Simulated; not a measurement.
The reference is GaSb in the zinc blende structure (space group F-43m, No. 216; a = 6.214 Å).

The other end (x = 1) is ZnSb in the zinc blende structure (space group F-43m, No. 216; a hypothetical phase, not in the database extracts checked): 28.65 Å³/atom, gap zero; this end may not be an ambient phase.

Computed with an electronic-structure code, PBE, PAW, cutoff 420 eV, no SOC.

Zn replaces a fraction x of Ga; each row is one arrangement (x, atoms in the cell, starting space group or random), fully relaxed.

One change was made to it. Results:

| quantity | base | after |
|---|---|---|
| mixing energy (to 0.01 eV only: unlike meshes or grids) (against an end that may be hypothetical) | – | -0.01 eV/atom |
| volume per atom | 29.99 Å³ | 29.64 Å³ |

### Question
Name the change that was made.
A) x(Zn) = 0.5, 8 atoms, P-4m2
B) x(Zn) = 0.5, 4 atoms, R3m
C) x(Zn) = 0.5, 4 atoms, P-4m2
D) x(Zn) = 0.25, 8 atoms, P-4m2

### Answer
D, x(Zn) = 0.25, 8 atoms, P-4m2. For comparison, the volume per atom in the other runs: x(Zn) = 0.5, 4 atoms, R3m gives 29.26 Å³; x(Zn) = 0.5, 8 atoms, P-4m2 gives 29.27 Å³; x(Zn) = 0.5, 4 atoms, P-4m2 gives 29.25 Å³.

These are small ordered cells, not random alloys; other orderings at the same x differ. Spin-orbit coupling, missing from the scalar runs, can matter with Sb. No phonon test of stability was made. The final runs are not spin-polarised. An odd electron count without spin: ZnGa3Sb4, ZnSb and ZnGaSb2. The zero or small gap of GaSb may open or grow at a better level of theory.
